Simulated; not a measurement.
**A computed series for MgSe: element substitutions**

Consider MgSe in the rock salt structure (space group Fm-3m, No. 225; a = 5.472 Å).

Each row replaces one element on all its sites; cell and atoms are relaxed.

Method: plane-wave PAW DFT at the r2SCAN level (unnamed code 500 eV), no spin-orbit coupling.

```csv
case,density,band gap
base,4.19 g/cm³,2.48 eV
Mg → Na,3.26 g/cm³,zero
Se → Mo,5.46 g/cm³,zero
Mg → Ca,?,?
```

Problem. What belongs in the blanks?

Solution. 
- Mg → Ca, density: 3.78 g/cm³
- Mg → Ca, band gap: 2.52 eV

The magnetic state is the one reached from the starting moments; the real material's order can differ, and small cells can't hold many antiferromagnetic ones. No phonon test of stability was made. As relaxed here, MgMo is a hypothetical phase, not in the database extracts checked. For NaSe in this form, whether it has been made was not checked. Spin-polarised in the final run: NaSe; the other runs are not.
